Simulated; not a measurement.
# Effect of electrons 5.0×10^21 cm⁻³ on BAs

Consider BAs in the zinc blende structure (space group F-43m, No. 216; a = 4.809 Å).

The change: 0.139 electrons added to each cell, a density of 5.0×10^21 cm⁻³, with a uniform compensating background at fixed cell and a 300 K Fermi–Dirac width.

All numbers come from DFT with PBE, PAW potentials and a 420 eV plane-wave cutoff, no spin-orbit coupling. Γ-centred 27×27×27 mesh, Fermi–Dirac width 0.0259 eV.

The gap between the host's bands drops by 0.05 eV to 1.15 eV and the gap character remains indirect, Γ → a point along ⟨100⟩, 1.06 Å⁻¹ from Γ. The valley order (the lowest conduction-band minima on the path, energy above the VBM, named in the base's zone) becomes a point along ⟨100⟩, 1.08 Å⁻¹ from Γ 1.15 eV; L along ⟨111⟩ 2.55 eV (base: a point along ⟨100⟩, 1.08 Å⁻¹ from Γ 1.21 eV; L along ⟨111⟩ 2.57 eV) and the Fermi level relative to the doped band's edge (positive inside the band; to 0.05 eV) is +0.65 eV.

Final structure:

```yaml
crystal:
  lattice:
    - [0.00000, 2.40467, 2.40467]
    - [2.40467, 0.00000, 2.40467]
    - [2.40467, 2.40467, 0.00000]
  atoms:
    - { symbol: As, position: [0.75000, 0.75000, 0.75000] }
    - { symbol: B, position: [0.00000, 0.00000, 0.00000] }
```
Cell charge -0.139049.

Charged cell with a jellium background: band edges are those of the host's band count, and energies are not comparable with the neutral cell. No symmetry-breaking start was tried, so stability is untested.
